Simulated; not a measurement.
Start from AgI in the rock salt structure (space group Fm-3m, No. 225; a = 6.158 Å; a model cell, its experimental status unchecked). Axes: x, y, z lie along the cube axes.

Structures relaxed with PBE, spin-orbit coupling left out.

Base:

Simulated powder pattern, Cu Kα1, λ = 1.54056 Å (kinematic, ideal powder, no thermal factors, no anomalous dispersion; the 8 strongest lines at most, above 2 %, up to 2θ = 90°):

| 2θ (°) | I/Imax (%) | hkl |
|---|---|---|
| 28.97 | 100 | (200) |
| 41.44 | 74 | (220) |
| 51.35 | 26 | (222) |
| 60.04 | 12 | (400) |
| 68.03 | 33 | (420) |
| 75.58 | 24 | (422) |

After one change:

Simulated powder pattern, Cu Kα1, λ = 1.54056 Å (kinematic, ideal powder, no thermal factors, no anomalous dispersion; the 8 strongest lines at most, above 2 %, up to 2θ = 90°):

```csv
2θ (°),I/Imax (%)
28.72,100
39.87,41
42.24,34
49.88,21
59.48,12
65.67,18
69.04,15
74.02,13
```

Problem. What was done to the base?
A. isotropic strain +3.29 %
B. biaxial strain +3.76 %, plane normal [111], relaxed out of plane
C. biaxial strain −2.20 %, plane normal [001], relaxed out of plane
D. tensor shear ε_xy = −2.03 %

Solution. B, biaxial strain +3.76 %, plane normal [111], relaxed out of plane. Its volume per atom is 30.09 Å³ against 29.19 Å³, and its space group is R-3m (No. 166).

Stability against distortions was not tested. This is not the structure that AgI has at room temperature and ambient pressure.
